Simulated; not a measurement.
End structure of Cl on the 1x1 (110) surface of bcc Ta, one in a 1x1 cell, started at the site 'hollow Ta-Ta-Ta':

```
CELL_PARAMETERS angstrom
      2.87436     0.00000     0.00000
     -0.95812     2.70998     0.00000
      0.00000     0.00000    26.50000
ATOMIC_POSITIONS crystal
  Ta 0.50000 0.50000 0.37115
  Ta 0.00000 0.00000 0.45545
  Ta 0.49854 0.50146 0.54354
  Ta 0.00882 0.99118 0.63281
  Cl 0.36758 0.63242 0.70163
```

Set-up: 5 atoms, 6.8 Å thick at the start under the adsorbate (thin: gaps and levels are the slab's own); mesh 10x10x1; 0.1 eV smearing; dipole correction on; 2 atoms held, the rest relaxed; start symmetry kept, larger cells not searched; no spin, no spin-orbit, no U, no dispersion correction. At the end it is bonded to 3 Ta. In PBE it is, or lies within 0.03 eV of, the lowest of the starts that converged.

A negative adsorption energy means that the adsorbate is more stable on the surface than in its reference.

Problem. Estimate the change of the step from the bottom to the top vacuum level, against the clean slab that PBE returns for this input.

Solution. -0.88 eV

Problem. Predict the change of the work function from PBE.

Solution. -0.92 eV

Problem. Estimate the adsorption energy against ½ Cl2(g) that PBE returns for this input.

Solution. -2.37 eV

Problem. What is the computed work function of the top face (PBE)?

Solution. 3.85 eV
